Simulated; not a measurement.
Structures of equal composition on the (0001) surface of wurtzite GaN (Ga plane on top): 2x2 N adatom at H3; 2x2 N adatom at T1; 2x2 N adatom at T4. The slabs share one bottom face, and each structure is named by its start. These are constructed structures in small cells; real faces may alloy, dewet or reconstruct in larger ones, and not all known structures of the face are among them. Slabs of about 14 Å, Fermi-Dirac smearing of 0.025 eV. Bottom of the slabs: H caps. Relaxed from the named starts with such symmetry as they have, on meshes of like density; energies extrapolated to zero smearing; no spin polarisation, no spin-orbit coupling, no U. An adatom with partly filled levels could come out lower in a spin-polarised run, which was not tried here.

Level of theory: r2SCAN, at the PBE geometry (plane waves to 500 eV, PAW).

### Question
Rank these by energy per 1x1 cell (lowest first), as r2SCAN, at the PBE geometry gives it.

### Answer
2x2 N adatom at H3 (0.000 eV, gap 0.49 eV on the mesh), 2x2 N adatom at T4 (0.528 eV, gap 0.48 eV on the mesh), 2x2 N adatom at T1 (0.944 eV, no gap on the mesh)
